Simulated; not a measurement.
Starting structure for Cu on the 1x1 (111) surface of fcc Pd, one in a 2x2 cell, started at the site 'hollow Pd-Pd-Pd over Pd at depth 2.3 Å'.

```
CELL_PARAMETERS angstrom
      5.57722     0.00000     0.00000
     -2.78861     4.83001     0.00000
      0.00000     0.00000    26.00000
ATOMIC_POSITIONS crystal
  Pd 0.16667 0.33333 0.36893
  Pd 0.16667 0.83333 0.36893
  Pd 0.66667 0.33333 0.36893
  Pd 0.66667 0.83333 0.36893
  Pd 0.33333 0.16667 0.45653
  Pd 0.33333 0.66667 0.45653
  Pd 0.83333 0.16667 0.45653
  Pd 0.83333 0.66667 0.45653
  Pd 0.00000 0.00000 0.54347
  Pd 0.00000 0.50000 0.54347
  Pd 0.50000 0.00000 0.54347
  Pd 0.50000 0.50000 0.54347
  Pd 0.16667 0.33333 0.63107
  Pd 0.16667 0.83333 0.63107
  Pd 0.66667 0.33333 0.63107
  Pd 0.66667 0.83333 0.63107
  Cu 0.00000 0.00000 0.71876
```

Calculation: PBE (plane waves to 420 eV, PAW).

Set-up: 17 atoms, 6.8 Å thick at the start under the adsorbate (thin: gaps and levels are the slab's own); mesh 6x6x1; 0.1 eV smearing; dipole correction on; 8 atoms held, the rest relaxed; symmetry of the start imposed; no spin, no spin-orbit, no U, no dispersion correction. Held atoms (counted from 1): 1, 2, 3, 4, 5, 6, 7, 8.

Problem. Which atoms move most when this structure relaxes, how far, and what energy is gained?

Solution. the energy falls by 0.40 eV. At the end it is bonded to 3 Pd. In PBE this state lies 0.04 eV over the lowest of the starts that converged ('bridge Pd-Pd (span 2.8 Å)'). Moves over a fifth of the largest (Å, atoms counted from 1):

```json
[
 {"atom": "Cu17", "Δx": "0.00", "Δy": "0.00", "Δz": "-0.39"}
]
```

Path of the relaxation:

```tsv
step	E − E_final (eV)	largest force component (eV/Å)
1	0.398	1.643
2	0.094	0.978
3	0.010	0.274
4	0.001	0.048
5	0.000	0.002
```
